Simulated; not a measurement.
A structure of ZrSe2 on ZrSe2 (ZrSe2 octahedral (1T)) off equilibrium:

```yaml
crystal:
  lattice:
    - [3.75505, 0.00000, 0.00000]
    - [-1.87752, 3.25197, 0.00000]
    - [0.00000, 0.00000, 27.42000]
  atoms:
    - { symbol: Se, position: [0.66667, 0.33333, 0.32823] }
    - { symbol: Zr, position: [0.00000, 0.00000, 0.38585] }
    - { symbol: Se, position: [0.33333, 0.66667, 0.44347] }
    - { symbol: Se, position: [0.00000, 0.00000, 0.55653] }
    - { symbol: Zr, position: [0.33333, 0.66667, 0.61415] }
    - { symbol: Se, position: [0.66667, 0.33333, 0.67177] }
```

These are PBE (plane waves to 420 eV, PAW) values and carry that method's errors. No spin–orbit coupling. Its k-point mesh 9×9×1, Fermi–Dirac width 0.01 eV. A dipole correction is on.

What forces act on the atoms (eV/Å, in the order given)?


```csv
atom,Fx,Fy,Fz
Se1,0.000,0.000,-0.226
Zr2,0.000,0.000,-0.041
Se3,0.000,0.000,0.096
Se4,0.000,0.000,-0.096
Zr5,0.000,0.000,0.041
Se6,0.000,0.000,0.225
```
